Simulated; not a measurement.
The reference is CsPbCl$_{3}$ in the cubic perovskite structure (space group Pm-3m, No. 221; a = 5.736 Å). Axes: x, y, z lie along the cube axes.

Computed with PBE, without spin-orbit coupling.

For the base:

The band gap comes out as 2.21 eV and the shortest interatomic distance is 2.868 Å.

Modification: a pure shear with ε_xy = ε_yx = 0.0200; the atoms relax in the strained cell.

### Question
Predict the new band gap.

### Answer
The band gap shrinks by 0.07 eV to 2.14 eV.

### Question
What happens to the energy relative to the base?

### Answer
The energy rises by 1.0 meV/atom.

### Question
Predict the new stress.

### Answer
The stress (xx, yy, zz, yz, xz, xy; compression positive) amounts to (0.00, 0.00, 0.01, 0.00, 0.00, -0.21) GPa.

### Question
What does the calculation give for the shortest interatomic distance after the change?

### Answer
The shortest interatomic distance remains 2.868 Å.

Spin-orbit coupling, missing from the scalar runs, can matter with Pb. Whether these cells are dynamically stable was not tested. Many cubic perovskites are stable only at high temperature; tilts and polar distortions were not tested. This is not the structure that CsPbCl3 has at room temperature and ambient pressure.
